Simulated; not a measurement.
Related cells compared by their band gap.

Cell A: BN (P6₃/mmc), 4 atoms in the cell; this is a cell from a database of computed structures that this text hasn't matched to a measured one, k-point mesh 18×18×6 on the run's own vectors.
```xyz
4
Lattice="2.5058 0.0000 0.0000 -1.2529 2.1701 0.0000 0.0000 0.0000 7.1026" Properties=species:S:1:pos:R:3 pbc="T T T"
B      1.2529     0.7234     5.3270
B      0.0000     1.4467     1.7757
N      0.0000     0.0000     5.3270
N      0.0000     0.0000     1.7757
```

Cell B: AlN (wurtzite, P6₃mc), 4 atoms in the cell, k-point mesh 12×12×8 on the run's own vectors.
```xyz
4
Lattice="3.1094 0.0000 0.0000 -1.5547 2.6928 0.0000 0.0000 0.0000 4.9786" Properties=species:S:1:pos:R:3 pbc="T T T"
Al     1.5547     0.8976     2.4846
Al     0.0000     1.7952     4.9739
N      1.5547     0.8976     4.3858
N      0.0000     1.7952     1.8965
```

Cell C: GaN (wurtzite, P6₃mc), 4 atoms in the cell, k-point mesh 12×12×8 on the run's own vectors.
```xyz
4
Lattice="3.1965 0.0000 0.0000 -1.5983 2.7683 0.0000 0.0000 0.0000 5.2087" Properties=species:S:1:pos:R:3 pbc="T T T"
Ga     1.5983     0.9228     2.6001
Ga     0.0000     1.8455     5.2045
N      1.5983     0.9228     4.5618
N      0.0000     1.8455     1.9575
```

Computed with an electronic-structure code (plane waves, PAW), the program's default PAW set, cutoff 420 eV, 500 eV for r2SCAN. The structures are at rest with PBE+D3(BJ); other levels are single points on them. Neutral cells; Fermi-Dirac smearing of at most 0.05 eV in the solids, energies taken to zero width. The lattices are those relaxed with PBE+D3(BJ), so at other levels the solids can be strained, which adds to the spread. Spin-orbit coupling is left out. A dispersion term ran beside these levels; it doesn't touch the electrons. Gaps are highest filled to lowest empty Kohn-Sham level on the run's k-point mesh, states of defects and surfaces included; edges off the mesh make the true gap smaller, and under 0.08 eV counts as none.

### Question
Give the band gap (eV) at the level r2SCAN, cell by cell.

### Answer
```
system           r2SCAN
------  ---------------
A       4.09 (indirect)
B         4.86 (direct)
C         2.26 (direct)
```

With r2SCAN the value is lowest for C and highest for B.

### Question
Does the picture change with the functional?

### Answer
| system | PBE |
|---|---|
| A | 3.63 (indirect) |
| B | 4.21 (direct) |
| C | 1.84 (direct) |

With PBE the value is lowest for C and highest for B.

The program is an electronic-structure code.
